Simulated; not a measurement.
## Carrier properties of KNbO₃ (Amm2)

```yaml
crystal:
  lattice:
    - [3.96168, 0.00000, 0.00000]
    - [0.00000, 2.84223, 2.85147]
    - [0.00000, -2.84223, 2.85147]
  atoms:
    - { symbol: K, position: [0.50000, 0.51262, 0.51262] }
    - { symbol: Nb, position: [0.00000, 0.00013, 0.00013] }
    - { symbol: O, position: [0.00000, 0.53308, 0.02876] }
    - { symbol: O, position: [0.00000, 0.02876, 0.53308] }
    - { symbol: O, position: [0.50000, 0.03342, 0.03342] }
```

The numbers are results of PBEsol with spin-orbit coupling, rigid bands (plane waves, PAW), not measurements. How the cell was made: cell and atoms relaxed with PBEsol.

The band gap comes out as 1.95 eV. The electron conductivity mass (300 K, dilute) is 0.34 (x), 0.91 (y), 0.68 (z) mₑ. The hole conductivity mass (300 K, dilute) is 1.27 (x), 2.6 (y), 2.4 (z) mₑ, the effective density of states N_c (300 K) is 1.1e19 cm⁻³ and the effective density of states N_v (300 K) comes out as 2.4e20 cm⁻³. The density-of-states mass, electrons is 0.56 mₑ, the density-of-states mass, holes is 4.6 mₑ and the Seebeck coefficient, n-type 1e19 cm⁻³, 300 K is -230 μV/K. The Seebeck coefficient, p-type 1e19 cm⁻³, 300 K is 522 μV/K.

Rigid bands; masses and Seebeck coefficients take one relaxation time τ for all states and one kind of carrier; polarons and phonon drag are left out.

Formula and space group known from diffraction (Crystallography Open Database), not checked to be the room-temperature form: KNbO3 (Amm2).
